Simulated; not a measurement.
A periodic model of amorphous Si30N42 on fcc Rh (111): The frame is taken from a snapshot of dynamics held at 1440 K (mean kinetic temperature of the stretch 1409 K), run with the CHGNet potential and a short-range wall. N atoms were pushed apart under 1.9 Å during the dynamics, to hinder bonds among them. The film was packed at a set density and make-up, and crystal atoms are held in the hot stages. The stretch lasted under a few ps.

```yaml
crystal:
  lattice:
    - [8.12466, 0.00000, 0.00000]
    - [0.00000, 9.38155, 0.00000]
    - [0.00000, 0.00000, 20.26486]
  atoms:
    - { symbol: Rh, position: [0.03209, 0.13968, 0.01508] }
    - { symbol: Rh, position: [0.15987, 0.37141, 0.00736] }
    - { symbol: Rh, position: [0.01196, 0.65711, 0.00657] }
    - { symbol: Rh, position: [0.18124, 0.89534, 0.00559] }
    - { symbol: Rh, position: [0.35703, 0.14424, 0.00600] }
    - { symbol: Rh, position: [0.49872, 0.41111, 0.01360] }
    - { symbol: Rh, position: [0.35924, 0.63084, 0.97831] }
    - { symbol: Rh, position: [0.51960, 0.88165, 0.02063] }
    - { symbol: Rh, position: [0.68195, 0.16357, 0.01265] }
    - { symbol: Rh, position: [0.79927, 0.42148, 0.99804] }
    - { symbol: Rh, position: [0.67286, 0.64319, 0.01267] }
    - { symbol: Rh, position: [0.84576, 0.89006, 0.02175] }
    - { symbol: Rh, position: [0.16667, 0.08333, 0.12392] }
    - { symbol: Rh, position: [0.00000, 0.33333, 0.12392] }
    - { symbol: Rh, position: [0.16667, 0.58334, 0.12392] }
    - { symbol: Rh, position: [0.00000, 0.83334, 0.12392] }
    - { symbol: Rh, position: [0.50000, 0.08333, 0.12392] }
    - { symbol: Rh, position: [0.33333, 0.33333, 0.12392] }
    - { symbol: Rh, position: [0.50000, 0.58334, 0.12392] }
    - { symbol: Rh, position: [0.33333, 0.83334, 0.12392] }
    - { symbol: Rh, position: [0.83333, 0.08333, 0.12392] }
    - { symbol: Rh, position: [0.66666, 0.33333, 0.12392] }
    - { symbol: Rh, position: [0.83333, 0.58334, 0.12392] }
    - { symbol: Rh, position: [0.66666, 0.83334, 0.12392] }
    - { symbol: Rh, position: [0.00000, 0.00000, 0.23304] }
    - { symbol: Rh, position: [0.16667, 0.25000, 0.23304] }
    - { symbol: Rh, position: [0.00000, 0.50000, 0.23304] }
    - { symbol: Rh, position: [0.16667, 0.75000, 0.23304] }
    - { symbol: Rh, position: [0.33333, 0.00000, 0.23304] }
    - { symbol: Rh, position: [0.50000, 0.25000, 0.23304] }
    - { symbol: Rh, position: [0.33333, 0.50000, 0.23304] }
    - { symbol: Rh, position: [0.50000, 0.75000, 0.23304] }
    - { symbol: Rh, position: [0.66666, 0.00000, 0.23304] }
    - { symbol: Rh, position: [0.83333, 0.25000, 0.23304] }
    - { symbol: Rh, position: [0.66666, 0.50000, 0.23304] }
    - { symbol: Rh, position: [0.83333, 0.75000, 0.23304] }
    - { symbol: Rh, position: [0.00803, 0.19745, 0.39031] }
    - { symbol: Rh, position: [0.18188, 0.39273, 0.33840] }
    - { symbol: Rh, position: [0.99407, 0.67458, 0.33936] }
    - { symbol: Rh, position: [0.18264, 0.92607, 0.33527] }
    - { symbol: Rh, position: [0.36257, 0.16201, 0.35638] }
    - { symbol: Rh, position: [0.48470, 0.46197, 0.38034] }
    - { symbol: Rh, position: [0.30749, 0.66765, 0.35157] }
    - { symbol: Rh, position: [0.50658, 0.91783, 0.36466] }
    - { symbol: Rh, position: [0.65067, 0.18968, 0.36425] }
    - { symbol: Rh, position: [0.82364, 0.44401, 0.34753] }
    - { symbol: Rh, position: [0.68677, 0.68878, 0.33187] }
    - { symbol: Rh, position: [0.81237, 0.95329, 0.36166] }
    - { symbol: Si, position: [0.33614, 0.05928, 0.65938] }
    - { symbol: Si, position: [0.44035, 0.74943, 0.65618] }
    - { symbol: Si, position: [0.94993, 0.88773, 0.79604] }
    - { symbol: Si, position: [0.35655, 0.99285, 0.81706] }
    - { symbol: Si, position: [0.54148, 0.43550, 0.78275] }
    - { symbol: Si, position: [0.15839, 0.39321, 0.74854] }
    - { symbol: Si, position: [0.57121, 0.18380, 0.70695] }
    - { symbol: Si, position: [0.91956, 0.06688, 0.61634] }
    - { symbol: Si, position: [0.57857, 0.85561, 0.91938] }
    - { symbol: Si, position: [0.13794, 0.32184, 0.60438] }
    - { symbol: Si, position: [0.79399, 0.29873, 0.50892] }
    - { symbol: Si, position: [0.82564, 0.78562, 0.67095] }
    - { symbol: Si, position: [0.30564, 0.56820, 0.54622] }
    - { symbol: Si, position: [0.12041, 0.20028, 0.86679] }
    - { symbol: Si, position: [0.53957, 0.67104, 0.44604] }
    - { symbol: Si, position: [0.17447, 0.70445, 0.76817] }
    - { symbol: Si, position: [0.99100, 0.53281, 0.61104] }
    - { symbol: Si, position: [0.71810, 0.05577, 0.46912] }
    - { symbol: Si, position: [0.47660, 0.26423, 0.56434] }
    - { symbol: Si, position: [0.38930, 0.28467, 0.90541] }
    - { symbol: Si, position: [0.84483, 0.01832, 0.89325] }
    - { symbol: Si, position: [0.64893, 0.54483, 0.57197] }
    - { symbol: Si, position: [0.65150, 0.54056, 0.87305] }
    - { symbol: Si, position: [0.06191, 0.96028, 0.43832] }
    - { symbol: Si, position: [0.56237, 0.76019, 0.77419] }
    - { symbol: Si, position: [0.36732, 0.97223, 0.47692] }
    - { symbol: Si, position: [0.85205, 0.18288, 0.76073] }
    - { symbol: Si, position: [0.09834, 0.82412, 0.90824] }
    - { symbol: Si, position: [0.14403, 0.83896, 0.58512] }
    - { symbol: Si, position: [0.04152, 0.50820, 0.88184] }
    - { symbol: N, position: [0.35798, 0.59425, 0.47087] }
    - { symbol: N, position: [0.30924, 0.11526, 0.87998] }
    - { symbol: N, position: [0.83900, 0.04578, 0.81468] }
    - { symbol: N, position: [0.18124, 0.86750, 0.81690] }
    - { symbol: N, position: [0.37091, 0.71390, 0.73617] }
    - { symbol: N, position: [0.68807, 0.59896, 0.49624] }
    - { symbol: N, position: [0.12000, 0.63958, 0.57392] }
    - { symbol: N, position: [0.82412, 0.43394, 0.90645] }
    - { symbol: N, position: [0.47363, 0.19012, 0.63806] }
    - { symbol: N, position: [0.64440, 0.35973, 0.56891] }
    - { symbol: N, position: [0.96088, 0.79159, 0.73518] }
    - { symbol: N, position: [0.14561, 0.63448, 0.92443] }
    - { symbol: N, position: [0.12152, 0.42323, 0.66848] }
    - { symbol: N, position: [0.31151, 0.36485, 0.55919] }
    - { symbol: N, position: [0.05520, 0.24021, 0.77643] }
    - { symbol: N, position: [0.50084, 0.84569, 0.46157] }
    - { symbol: N, position: [0.20858, 0.09303, 0.42347] }
    - { symbol: N, position: [0.63501, 0.80886, 0.69905] }
    - { symbol: N, position: [0.12940, 0.13107, 0.63231] }
    - { symbol: N, position: [0.89698, 0.84130, 0.88554] }
    - { symbol: N, position: [0.51476, 0.89080, 0.83345] }
    - { symbol: N, position: [0.65867, 0.29946, 0.75884] }
    - { symbol: N, position: [0.44347, 0.06089, 0.73620] }
    - { symbol: N, position: [0.36840, 0.38888, 0.74184] }
    - { symbol: N, position: [0.82709, 0.10666, 0.68536] }
    - { symbol: N, position: [0.56478, 0.67664, 0.91630] }
    - { symbol: N, position: [0.79746, 0.62202, 0.63505] }
    - { symbol: N, position: [0.96918, 0.89934, 0.61769] }
    - { symbol: N, position: [0.46612, 0.61807, 0.60108] }
    - { symbol: N, position: [0.95018, 0.39999, 0.55643] }
    - { symbol: N, position: [0.53023, 0.40041, 0.87465] }
    - { symbol: N, position: [0.15679, 0.91459, 0.51384] }
    - { symbol: N, position: [0.66068, 0.58477, 0.79314] }
    - { symbol: N, position: [0.99060, 0.12373, 0.91951] }
    - { symbol: N, position: [0.51195, 0.11472, 0.50389] }
    - { symbol: N, position: [0.08229, 0.54305, 0.79556] }
    - { symbol: N, position: [0.32966, 0.88290, 0.62771] }
    - { symbol: N, position: [0.84388, 0.13508, 0.53804] }
    - { symbol: N, position: [0.63210, 0.03389, 0.93118] }
    - { symbol: N, position: [0.83698, 0.91682, 0.45226] }
    - { symbol: N, position: [0.82530, 0.31064, 0.42259] }
    - { symbol: N, position: [0.18070, 0.37778, 0.89769] }
```

These are PBE, scalar-relativistic without spin-orbit coupling (plane waves to 420 eV, PAW) values and carry that method's errors. Sampling: a 2×2×1 Γ-centred mesh; Fermi-Dirac width 0.1 eV; no spin polarisation.

Task: What static pressure (without the ions' kinetic part) does the frame have on this sampling and cutoff?

Result: 2.68 GPa

Task: What forces act on the atoms?

Result: 
```csv
atom,Fx,Fy,Fz
Rh1,-1.91,-0.46,0.70
Rh2,0.67,2.09,0.32
Rh3,-0.06,-1.38,2.13
Rh4,0.77,0.73,1.60
Rh5,-0.39,-0.16,0.38
Rh6,-0.65,-1.68,0.83
Rh7,-1.21,1.70,0.29
Rh8,-2.75,2.51,1.67
Rh9,-0.23,-0.71,0.32
Rh10,3.13,-2.19,1.98
Rh11,-0.30,2.02,0.86
Rh12,0.07,1.13,-0.87
Rh13,0.45,-0.21,0.41
Rh14,-0.05,-0.17,-0.43
Rh15,0.23,-0.21,-0.32
Rh16,0.68,-0.42,0.55
Rh17,0.17,0.18,0.00
Rh18,-0.08,-0.21,-0.43
Rh19,-0.19,-0.01,-0.11
Rh20,-0.03,-0.20,0.50
Rh21,0.14,0.04,0.14
Rh22,0.27,-0.18,-0.19
Rh23,0.09,-0.17,-0.38
Rh24,0.55,-0.56,1.79
Rh25,-0.31,0.24,-0.15
Rh26,0.10,-0.24,-0.32
Rh27,0.17,-0.21,0.30
Rh28,0.24,0.12,0.19
Rh29,0.97,0.42,-0.57
Rh30,0.02,-0.13,0.54
Rh31,0.12,0.04,-0.01
Rh32,-0.30,0.10,0.04
Rh33,-0.16,0.20,0.53
Rh34,-0.16,0.06,0.34
Rh35,-0.30,-0.22,0.31
Rh36,0.86,0.80,-1.55
Rh37,-0.47,0.00,-1.09
Rh38,0.09,1.85,0.22
Rh39,0.60,0.36,-0.10
Rh40,-1.01,-0.83,1.19
Rh41,-1.36,1.30,-1.50
Rh42,0.50,-0.93,-0.50
Rh43,-0.12,0.13,-0.56
Rh44,-0.86,-0.87,-1.24
Rh45,2.23,0.94,0.27
Rh46,0.07,-0.99,-0.06
Rh47,-2.11,-0.70,2.29
Rh48,1.72,-1.13,-4.01
Si49,-2.84,0.21,-0.39
Si50,2.66,-0.66,2.24
Si51,-0.44,4.38,5.80
Si52,0.43,1.50,-2.37
Si53,-3.13,-2.52,-1.29
Si54,1.56,0.51,0.24
Si55,2.47,0.48,1.07
Si56,2.19,2.95,-1.41
Si57,-0.95,0.71,-3.60
Si58,-0.01,-5.10,-2.78
Si59,2.94,3.82,4.53
Si60,1.65,-0.52,-2.45
Si61,-0.56,-3.13,2.94
Si62,-1.39,2.22,-1.71
Si63,1.37,-0.77,1.33
Si64,-0.83,-0.26,-0.38
Si65,-4.04,0.02,1.66
Si66,-2.53,1.06,3.00
Si67,0.01,-1.93,-1.89
Si68,0.24,2.14,1.39
Si69,-3.40,0.41,3.69
Si70,1.41,1.18,2.21
Si71,2.94,-0.35,4.12
Si72,-2.57,-2.19,2.53
Si73,-1.08,-1.32,-0.34
Si74,-1.63,3.05,1.39
Si75,0.18,1.86,-1.60
Si76,1.56,-1.51,0.53
Si77,-0.44,-2.73,1.05
Si78,-1.34,-1.31,-1.15
N79,0.26,0.12,-4.78
N80,0.64,0.86,-2.00
N81,0.15,-1.00,-3.94
N82,-1.57,0.56,1.49
N83,-1.57,-0.63,0.21
N84,0.19,0.72,-1.93
N85,3.20,4.15,-0.37
N86,2.56,3.04,-3.10
N87,-1.39,-1.64,-2.10
N88,1.89,1.56,-2.22
N89,2.05,-4.01,-2.86
N90,-0.35,2.92,-0.82
N91,-3.30,3.52,-0.09
N92,-2.56,2.34,-0.75
N93,0.31,-0.06,2.97
N94,1.09,0.29,-0.50
N95,1.27,0.25,-0.30
N96,-1.72,0.86,-0.96
N97,1.75,1.97,-1.10
N98,-0.15,-1.05,-2.12
N99,2.59,-3.24,1.97
N100,4.53,-2.55,-0.37
N101,-4.48,-2.58,2.71
N102,-0.08,0.31,1.76
N103,-3.88,1.63,2.12
N104,0.59,-1.37,1.09
N105,2.12,-2.49,-2.05
N106,-3.14,-4.23,0.98
N107,-0.68,-0.18,-0.50
N108,2.21,-1.90,0.53
N109,-2.52,-1.89,-1.77
N110,2.98,1.91,-5.03
N111,-0.89,2.86,-0.72
N112,0.29,0.77,0.13
N113,-0.82,-0.91,0.08
N114,0.82,1.00,0.32
N115,-1.76,1.92,-0.93
N116,-0.86,-1.77,-1.11
N117,2.99,0.35,-0.15
N118,2.82,-1.56,1.11
N119,-0.95,-0.10,0.17
N120,1.13,-4.78,0.30
```
(forces in eV/Å)
